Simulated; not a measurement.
Take MgO in the rock salt structure (space group Fm-3m, No. 225; a = 4.214 Å) as the base.

Calculations: Kohn–Sham DFT with the PBEsol functional, run with PAW and 420 eV plane waves, no spin-orbit coupling. All runs are non-spin-polarised, so magnetism of the holes in the O 2p band was not tried.

Before the change:

| Quantity | Value |
|---|---|
| Gap between the host's bands | 4.62 eV |

Perturbation: 0.374 holes added to each cell, a density of 2.0×10^22 cm⁻³, with a uniform compensating background at fixed cell and a 300 K Fermi–Dirac width.

Question: Predict the new gap between the host's bands and Fermi level from band edge.

Answer: The gap between the host's bands rises by 0.69 eV to 5.31 eV; the Fermi level relative to the doped band's edge (positive inside the band; to 0.05 eV) amounts to +0.40 eV.

Carriers are added with a uniform compensating background; total energy and stress of such cells depend on the potential's zero and are not compared; many-body gap narrowing is missing at this level. No phonon test of stability was made. The base started in Pnma and relaxed to Fm-3m at this level.
